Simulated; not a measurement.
Start from GaP in the zinc blende structure (space group F-43m, No. 216; a = 5.506 Å). Axes: x, y, z lie along the cube axes.

Calculations: unnamed code, PBE, PAW, cutoff 420 eV, no spin-orbit coupling.

Before the change:

The pressure comes out as 0.1 kbar and the shortest interatomic distance is 2.384 Å.

Perturbation: uniaxial strain ε_zz = −2.00 %, all other strain components held at zero, atoms relaxed at fixed cell.

Task: What does the calculation give for the pressure and shortest interatomic distance after the change?

Result: The pressure (mean of the normal stresses, compression positive) rises by 16.16 kbar to 16.2 kbar; the shortest interatomic distance decreases by 0.016 Å, from 2.384 Å to 2.368 Å.

Whether these cells are dynamically stable was not tested.
